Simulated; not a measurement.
Starting geometry of a relaxation of a model of amorphous Si30N45Nb3, as a relaxation without the moments of this run left it. It is a model cell: composition and starting density were chosen by hand, and all elements were melted together.

```yaml
crystal:
  lattice:
    - [9.57170, -0.04865, -0.05950]
    - [-0.04865, 9.71763, -0.09849]
    - [-0.05950, -0.09849, 9.56145]
  atoms:
    - { symbol: Si, position: [0.14029, 0.57805, 0.90267] }
    - { symbol: Si, position: [0.90637, 0.66761, 0.44979] }
    - { symbol: Si, position: [0.23250, 0.28221, 0.83116] }
    - { symbol: Si, position: [0.02832, 0.04066, 0.83932] }
    - { symbol: Si, position: [0.75918, 0.69108, 0.15059] }
    - { symbol: Si, position: [0.12934, 0.51488, 0.22815] }
    - { symbol: Si, position: [0.27985, 0.07121, 0.05272] }
    - { symbol: Si, position: [0.40546, 0.54553, 0.84089] }
    - { symbol: Si, position: [0.69298, 0.45596, 0.97611] }
    - { symbol: Si, position: [0.41424, 0.02322, 0.76780] }
    - { symbol: Si, position: [0.93817, 0.23678, 0.28893] }
    - { symbol: Si, position: [0.62810, 0.13474, 0.23685] }
    - { symbol: Si, position: [0.73313, 0.91140, 0.98968] }
    - { symbol: Si, position: [0.38364, 0.45595, 0.39065] }
    - { symbol: Si, position: [0.21422, 0.72650, 0.39814] }
    - { symbol: Si, position: [0.08164, 0.29922, 0.06060] }
    - { symbol: Si, position: [0.41263, 0.21478, 0.58741] }
    - { symbol: Si, position: [0.60170, 0.62845, 0.55942] }
    - { symbol: Si, position: [0.90183, 0.29822, 0.77518] }
    - { symbol: Si, position: [0.19296, 0.19267, 0.34064] }
    - { symbol: Si, position: [0.70029, 0.87333, 0.40319] }
    - { symbol: Si, position: [0.94007, 0.07070, 0.54986] }
    - { symbol: Si, position: [0.45741, 0.92345, 0.45273] }
    - { symbol: Si, position: [0.62938, 0.71335, 0.86314] }
    - { symbol: Si, position: [0.81293, 0.16170, 0.00392] }
    - { symbol: Si, position: [0.65808, 0.40383, 0.28778] }
    - { symbol: Si, position: [0.28386, 0.84488, 0.90259] }
    - { symbol: Si, position: [0.17633, 0.87952, 0.60662] }
    - { symbol: Si, position: [0.40978, 0.37200, 0.10130] }
    - { symbol: Si, position: [0.87821, 0.59122, 0.74131] }
    - { symbol: N, position: [0.27520, 0.25589, 0.01456] }
    - { symbol: N, position: [0.53192, 0.28779, 0.20376] }
    - { symbol: N, position: [0.06038, 0.99873, 0.66662] }
    - { symbol: N, position: [0.51927, 0.62676, 0.73124] }
    - { symbol: N, position: [0.00399, 0.52772, 0.38868] }
    - { symbol: N, position: [0.95532, 0.43698, 0.69403] }
    - { symbol: N, position: [0.28927, 0.58289, 0.47511] }
    - { symbol: N, position: [0.07211, 0.74800, 0.51811] }
    - { symbol: N, position: [0.29655, 0.67149, 0.93360] }
    - { symbol: N, position: [0.03015, 0.14200, 0.41289] }
    - { symbol: N, position: [0.32193, 0.28402, 0.44711] }
    - { symbol: N, position: [0.79167, 0.31696, 0.92224] }
    - { symbol: N, position: [0.76117, 0.25648, 0.31621] }
    - { symbol: N, position: [0.80183, 0.96426, 0.51588] }
    - { symbol: N, position: [0.75775, 0.58563, 0.87323] }
    - { symbol: N, position: [0.03974, 0.66789, 0.78587] }
    - { symbol: N, position: [0.85531, 0.03219, 0.88500] }
    - { symbol: N, position: [0.32204, 0.47386, 0.22074] }
    - { symbol: N, position: [0.79872, 0.74401, 0.32338] }
    - { symbol: N, position: [0.05828, 0.23083, 0.86398] }
    - { symbol: N, position: [0.39996, 0.98249, 0.95543] }
    - { symbol: N, position: [0.56390, 0.48984, 0.42508] }
    - { symbol: N, position: [0.57515, 0.98743, 0.32416] }
    - { symbol: N, position: [0.59640, 0.20868, 0.74566] }
    - { symbol: N, position: [0.95385, 0.17979, 0.11452] }
    - { symbol: N, position: [0.28036, 0.88499, 0.45027] }
    - { symbol: N, position: [0.48374, 0.04640, 0.58229] }
    - { symbol: N, position: [0.72777, 0.50982, 0.15403] }
    - { symbol: N, position: [0.53896, 0.31045, 0.68214] }
    - { symbol: N, position: [0.88464, 0.82190, 0.07790] }
    - { symbol: N, position: [0.56270, 0.78411, 0.48215] }
    - { symbol: N, position: [0.10231, 0.32704, 0.25080] }
    - { symbol: N, position: [0.62995, 0.76194, 0.04680] }
    - { symbol: N, position: [0.13944, 0.95803, 0.96450] }
    - { symbol: N, position: [0.30863, 0.16732, 0.72800] }
    - { symbol: N, position: [0.65712, 0.87751, 0.82014] }
    - { symbol: N, position: [0.78766, 0.64087, 0.58828] }
    - { symbol: N, position: [0.68793, 0.06665, 0.08260] }
    - { symbol: N, position: [0.50214, 0.45034, 0.96512] }
    - { symbol: N, position: [0.24649, 0.45526, 0.79165] }
    - { symbol: N, position: [0.15076, 0.70659, 0.22875] }
    - { symbol: N, position: [0.07981, 0.48137, 0.04495] }
    - { symbol: N, position: [0.30662, 0.87383, 0.73022] }
    - { symbol: N, position: [0.23039, 0.06182, 0.22018] }
    - { symbol: N, position: [0.85180, 0.18315, 0.65251] }
    - { symbol: Nb, position: [0.69136, 0.04720, 0.69734] }
    - { symbol: Nb, position: [0.10993, 0.53581, 0.58903] }
    - { symbol: Nb, position: [0.06168, 0.87497, 0.15565] }
```

Computed with PBE, scalar-relativistic without spin-orbit coupling (plane waves to 420 eV, PAW). Sampling: the zone centre alone; Fermi-Dirac width 0.01 eV; collinear spin, started from moments on atoms (at the end a net moment of 0.0 μB, with unpaired spins of both signs, a broken-symmetry state; no other order was tried). The cell may change its shape at fixed volume.

Bonds are counted up to Si-Si 2.60 Å, Si-N 2.12 Å, Si-Nb 2.78 Å, N-N 1.70 Å, N-Nb 2.58 Å, Nb-Nb 3.12 Å. Two cations that share two anions don't count as bonded, nor two that share one unless they lie closer than Si-Si 2.38 Å, Si-Nb 2.71 Å, Nb-Nb 3.04 Å.

Task: What does the relaxation do?

Result: The energy falls by 0 meV/atom in 4 steps, and the largest force component goes from 0.17 to 0.028 eV/Å. The calculation finished and met its thresholds. Stress components of up to 0.7 GPa stay. Mean coordination at one set of cut-offs (metal atoms count anions alone where O, N, F or Cl are present): Si 4.10 to 4.10, N 3.13 to 3.13, Nb 5.33 to 5.33.

Task: How do the atoms move (Å, apart from the cell's own change and a common shift)?

Result: 
```tsv
atom	dx	dy	dz
Nb77	0.00	-0.02	-0.01
Si1	0.00	-0.01	-0.01
N41	0.00	0.01	0.00
N71	-0.01	0.00	0.01
N37	0.00	0.01	-0.01
N35	0.00	0.00	-0.01
Si27	0.00	0.00	-0.01
N38	0.00	-0.01	0.00
Si30	0.00	0.00	0.01
N60	-0.01	0.00	0.00
N39	-0.01	0.00	0.00
N73	0.01	0.00	0.00
N63	-0.01	0.00	0.00
N70	0.00	-0.01	0.00
N36	0.00	0.00	0.01
N46	0.00	0.00	0.00
Nb78	0.00	0.00	0.00
N40	0.00	0.00	0.00
Si5	0.00	0.00	0.00
N45	0.00	0.00	0.00
Si3	0.00	0.00	0.00
Si2	0.00	0.00	0.00
N74	0.00	0.00	0.00
N67	0.00	0.00	0.00
Si14	0.00	0.00	0.00
N64	0.00	0.00	0.00
Si10	0.00	0.00	0.00
N51	0.00	0.00	0.00
Si7	0.00	0.00	0.00
Si19	0.00	0.00	0.00
N72	0.00	0.00	0.00
Si13	0.00	0.00	0.00
N50	0.00	0.00	0.00
N31	0.00	0.00	0.00
N59	0.00	0.00	0.00
N56	0.00	0.00	0.00
Si22	0.00	0.00	0.00
N49	0.00	0.00	0.00
N42	0.00	0.00	0.00
Si15	0.00	0.00	0.00
N44	0.00	0.00	0.00
N57	0.00	0.00	0.00
Si24	0.00	0.00	0.00
N52	0.00	0.00	0.00
Si4	0.00	0.00	0.00
Si20	0.00	0.00	0.00
N61	0.00	0.00	0.00
Si17	0.00	0.00	0.00
Si18	0.00	0.00	0.00
Si9	0.00	0.00	0.00
Si11	0.00	0.00	0.00
N58	0.00	0.00	0.00
Si23	0.00	0.00	0.00
N66	0.00	0.00	0.00
N62	0.00	0.00	0.00
N69	0.00	0.00	0.00
Si6	0.00	0.00	0.00
Si26	0.00	0.00	0.00
N48	0.00	0.00	0.00
Si16	0.00	0.00	0.00
N54	0.00	0.00	0.00
Si21	0.00	0.00	0.00
Si28	0.00	0.00	0.00
N65	0.00	0.00	0.00
Si25	0.00	0.00	0.00
N43	0.00	0.00	0.00
N68	0.00	0.00	0.00
N55	0.00	0.00	0.00
N34	0.00	0.00	0.00
N53	0.00	0.00	0.00
N47	0.00	0.00	0.00
N75	0.00	0.00	0.00
N33	0.00	0.00	0.00
Si29	0.00	0.00	0.00
Si8	0.00	0.00	0.00
N32	0.00	0.00	0.00
Nb76	0.00	0.00	0.00
Si12	0.00	0.00	0.00
```
